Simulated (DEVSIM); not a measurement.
Device: Pt/ZrO2/p-Ge capacitor, at 300 K.

```csv
layer (left to right),material,thickness (nm),Na (cm⁻³)
1,ZrO2,12.0,-
2,Ge,6100,9.4e15
```

Metal gate on the left, work function 5.6 eV. Fixed charge at the semiconductor interface 0 cm⁻² (in units of +e); no interface traps.

Constants are typed, rounded textbook-type inputs, not results; the design itself was drawn at random and stands for no fabricated device. Values at 300 K.

| parameter | ZrO2 | Ge |
|---|---|---|
| gap (eV) | 5.7 | 0.664 |
| affinity (eV) | 2.6 | 4 |
| permittivity | 25 | 16 |
| Nc (cm⁻³) | - | 1.04e19 |
| Nv (cm⁻³) | - | 6e18 |

DEVSIM, 1D Poisson equation in equilibrium, Boltzmann statistics, complete ionisation; no quantum confinement or tunnelling. Metal contacts follow the ideal Schottky-Mott rule: no Fermi-level pinning, no interface dipoles.

Q: Tabulate band edges, carrier densities and field at 1.35 V on the gate.

A: Energies count from the Fermi level of the right contact; mesh points crowd at the junctions.

| x (μm) | Ec (eV) | Ev (eV) | n (cm⁻³) | p (cm⁻³) | field (V/cm) |
|---|---|---|---|---|---|
| 0.000 | 1.650 | -4.050 | < 1e2 | < 1e2 | 13000 |
| 0.001492 | 1.652 | -4.048 | < 1e2 | < 1e2 | 13000 |
| 0.004359 | 1.656 | -4.044 | < 1e2 | < 1e2 | 13000 |
| 0.008630 | 1.662 | -4.038 | < 1e2 | < 1e2 | 13000 |
| 0.01154 | 1.665 | -4.035 | < 1e2 | < 1e2 | 13000 |
| 0.01270 | 0.268 | -0.396 | 3.3e14 | 1.3e12 | 21000 |
| 0.01534 | 0.273 | -0.391 | 2.7e14 | 1.6e12 | 21000 |
| 0.02509 | 0.293 | -0.371 | 1.3e14 | 3.5e12 | 20000 |
| 0.04523 | 0.330 | -0.334 | 3.0e13 | 1.5e13 | 17000 |
| 0.09107 | 0.398 | -0.266 | 2.1e12 | 2.0e14 | 13000 |
| 0.2045 | 0.480 | -0.184 | 8.8e10 | 4.9e15 | 3100 |
| 0.6237 | 0.497 | -0.167 | 4.6e10 | 9.4e15 | ≈ 0 |
| 1.441 | 0.497 | -0.167 | 4.6e10 | 9.4e15 | ≈ 0 |
| 3.357 | 0.497 | -0.167 | 4.6e10 | 9.4e15 | ≈ 0 |
| 5.242 | 0.497 | -0.167 | 4.6e10 | 9.4e15 | ≈ 0 |
| 5.752 | 0.497 | -0.167 | 4.6e10 | 9.4e15 | ≈ 0 |
| 5.958 | 0.497 | -0.167 | 4.6e10 | 9.4e15 | ≈ 0 |
| 6.049 | 0.497 | -0.167 | 4.6e10 | 9.4e15 | ≈ 0 |
| 6.093 | 0.497 | -0.167 | 4.6e10 | 9.4e15 | ≈ 0 |
| 6.104 | 0.497 | -0.167 | 4.6e10 | 9.4e15 | ≈ 0 |
| 6.110 | 0.497 | -0.167 | 4.6e10 | 9.4e15 | ≈ 0 |
| 6.112 | 0.497 | -0.167 | 4.6e10 | 9.4e15 | ≈ 0 |
